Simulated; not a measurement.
LaPt2 (Fd-3m), PBEsol, DFPT electron-phonon coupling, linearised Boltzmann equation: phonon-limited resistivity 29.7 μΩ·cm at 300 K, 40.4 μΩ·cm at 400 K.

Task: What temperature coefficient of resistance follows, and how does it compare with 1/T?

Result: (ρ₄₀₀ − ρ₃₀₀)/(100 K × ρ₃₀₀) = 3.60×10⁻³ K⁻¹, against 1/T = 3.33×10⁻³ K⁻¹ for a resistivity proportional to T. It lies higher because the resistivity grows slightly faster than T here. Phonons that aren't yet fully classical at 300 K give part of this, and electronic states that vary with energy around the Fermi level can add to it. Impurities would add a constant and lower the coefficient.

Task: Estimate the electronic thermal conductivity at 300 K by the Wiedemann-Franz law (L₀ = 2.44×10⁻⁸ W·Ω/K²).

Result: L₀T/ρ = 2.44×10⁻⁸ × 300/(29.7×10⁻⁸) = 24.6 W/(m·K). Inelastic scattering puts the true Lorenz number somewhat under L₀ near and below the Debye temperature.

Task: What is the classical skin depth at 10 GHz (nonmagnetic, μ₀ = 1.257×10⁻⁶ H/m)?

Result: δ = √(ρ/(π f μ₀)) = 2740 nm.

A metal at this level (no band gap). Only scattering by harmonic phonons is included (no impurities, grain boundaries, electron-electron scattering or thermal expansion). Spin-orbit coupling is left out, which matters with elements this heavy. Halving the electron mesh (20x20x20) moves the resistivity by up to 1 % at 300 K, but the transport coupling strength by about 10 %, so the small change comes partly from cancellation and the resistivity isn't shown to be converged to 1 %. Smearing 0.20 eV; phonons on a 3x3x3 q mesh, which this run doesn't test.

Formula and space group known from diffraction (Crystallography Open Database), not checked to be the room-temperature form: LaPt2 (Fd-3m).
